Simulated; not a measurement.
# Hops of interstitial K in monoclinic ZrO2, charge state +1

Defect migration in monoclinic ZrO2: interstitial K, charge state +1. Level of theory: PBE, PAW (plane waves to 420 eV).

Settings: 96 host sites, the relaxed PBE lattice, the Γ point alone, smearing 0.01 eV, spin-restricted, no image-charge correction. Energies are static. The charge state is imposed; whether it is stable for some Fermi level was not computed. Sites that were not tried may lie lower.

Barriers: single points on a 2×2×2 k-point mesh shifted by half a step at the bands' geometries.

| Route | Start site over the lowest site run (eV) | Hop (Å) | Forward barrier (eV) | Backward barrier (eV) | Neighbours at the start | Neighbours at the saddle | Saddle order | Forward, on the band's own sampling (eV) |
|---|---|---|---|---|---|---|---|---|
| a direct jump of one K atom | 0.00 | 1.38 | 0.23 | 0.23 | 2 O at 2.26, O at 2.33, O at 2.39, O at 2.42, O at 2.67, O at 2.71; Zr at 2.55, Zr at 2.79, Zr at 2.89 Å | 2 O at 2.28, 2 O at 2.30, 2 O at 2.67; 2 Zr at 2.61 Å | not checked, on a symmetry element | 0.23 |

The direct jump links two equivalent sites in one void, and each site has only one such jump. Repeating it moves K back and forth, so 0.23 eV is not the barrier to diffusion through the crystal.

Paths come from nudged elastic bands with a climbing image.  A band can be held on a symmetry element, so unchecked saddle points there may be too high. A further band (a concerted move, in which K travels most, 3.60 Å) gave 2.77 eV forward on its own sampling, 2.77 eV above the lowest site run, but a shoulder points to a second hump between its images, so it is not taken as a result.

The whole set of runs took very roughly 0.8 core-hours.
